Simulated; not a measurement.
Substrate model: C(111) 1x1 surface, 12 top atoms, 3 bilayers, bottom bilayer H-capped and fixed, every top atom capped by H; cell 7.5 x 8.7 Å; H removed to leave two neighbouring bare sites; about 5 Å thick over the host's atoms, 36 atoms held. Level of theory: PBE-D3(BJ) (plane waves to 420 eV, PAW). k mesh 2 x 1 x 1. Some slab states were started with spin and the others were run without it. Slab thickness, cell and mesh are as stated and are not converged limits. All energies are electronic energies at 0 K, without vibrations. Each state was relaxed from one prepared geometry.

One TMA a cell is brought to C(111):H with two neighbouring bare sites. Relaxed result near the molecule:

```
atom     x (Å)   y (Å)   z (Å)
------  ------  ------  ------
C(0)    -0.005  -0.006   6.713
C(1)     1.262   2.172   6.581
C(2)     1.260   0.716   6.235
C(3)    -0.001   2.904   6.231
H(14)   -0.003  -0.012   7.818
C(15)    0.001   4.360   6.712
C(16)    1.257   6.537   6.709
C(17)    1.270   5.077   6.243
H(29)   -0.025   4.364   7.814
H(30)    1.256   6.548   7.808
C(31)    2.523  -0.007   6.712
C(32)    3.779   2.166   6.716
C(34)    2.518   2.916   6.265
H(45)    2.523  -0.016   7.816
H(46)    3.797   2.160   7.819
C(47)    2.517   4.359   6.790
C(49)    3.766   5.073   6.243
H(61)    3.775   6.540   7.821
C(63)   -1.260   2.169   6.711
H(77)   -1.264   2.174   7.815
C(78)    5.037   4.356   6.707
H(92)    5.051   4.355   7.805
H(93)   -1.253   6.524   7.813
Al(a0)   2.456   4.233   8.964
C(a1)    4.204   4.009   9.935
H(a2)    3.952   3.856  10.997
H(a3)    4.827   3.151   9.638
H(a4)    4.849   4.902   9.901
C(a5)    1.416   2.501   9.131
H(a6)    1.867   1.569   9.498
H(a7)    0.364   2.529   9.449
H(a8)    1.291   2.231   7.944
C(a9)    1.390   5.626   9.950
H(a10)   1.396   5.313  11.007
H(a11)   1.845   6.629   9.927
H(a12)   0.333   5.738   9.667
```

Task: What is the energy change on arrival against the free TMA and the slab before, and how much of it is dispersion?

Result: -1.35 eV (negative: bound); the D3 term gives -0.85 eV of it. Bonds to the surface: C(47)-Al(a0) 2.18 Å. The molecule is still whole, but one methyl C-H bond, C(a5)-H(a8), is stretched: its H leans on the other bare site, C(1), at 1.36 Å.

Here TMA is trimethylaluminium monomer, Al(CH3)3.
